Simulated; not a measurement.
We consider antifluorite K₂Te, described by PBEsol (PAW).

Settings: plane-wave cutoff 500 eV, 8×8×8 k mesh, Fermi–Dirac smearing 0.05 eV, scalar-relativistic PAW data made under PBE.

Computed at the level's own relaxed cell.

**Question.** Predict the equilibrium volume per atom, lattice constant a and band gap.

**Answer.** 
* **equilibrium volume per atom**: 44.17 Å³/atom
* **lattice constant a**: 8.093 Å
* **band gap**: 2.16 eV (on the SCF k mesh)

Note: the relaxation could not lower the start's symmetry, so the cell can be a saddle point above a distorted one.

Spin–orbit coupling is not included; with these elements it can move the gap by several tenths of an eV or more.

Static lattice: no zero-point or thermal effects.

The program is an electronic-structure code.
